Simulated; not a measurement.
Rock-salt CsCl (model structure), treated with LDA (PAW).

Run with plane-wave cutoff 500 eV, 8×8×8 k mesh, gaussian smearing 0.02 eV, scalar-relativistic PAW data made under PBE.

Cell (relaxed at this level):

```cif
data_ClCs
_chemical_formula_sum 'Cs1 Cl1'
_space_group_name_H-M_alt 'P 1'
_space_group_IT_number 1
_cell_length_a 4.76420
_cell_length_b 4.76420
_cell_length_c 4.76420
_cell_angle_alpha 60.000
_cell_angle_beta 60.000
_cell_angle_gamma 60.000
loop_
_space_group_symop_operation_xyz
  'x, y, z'
loop_
_atom_site_label
_atom_site_type_symbol
_atom_site_fract_x
_atom_site_fract_y
_atom_site_fract_z
_atom_site_occupancy
Cs1 Cs 0.00000 0.00000 0.00000 1
Cl1 Cl 0.50000 0.50000 0.50000 1
```

Problem. Give the computed band gap.

Solution. 
band gap: 4.73 eV (on the SCF k mesh)

Note: the relaxation could raise the start's symmetry but not lower it, so the cell can be a saddle point.

Spin–orbit coupling is not included.

Static lattice: no zero-point or thermal effects.

Cost on a shared machine: roughly 11 core-seconds.

A model structure was made by putting elements into a prototype or built by hand; it is no filed structure, need not be a known phase, and can be a saddle point held by its symmetry.

The program is an electronic-structure code.
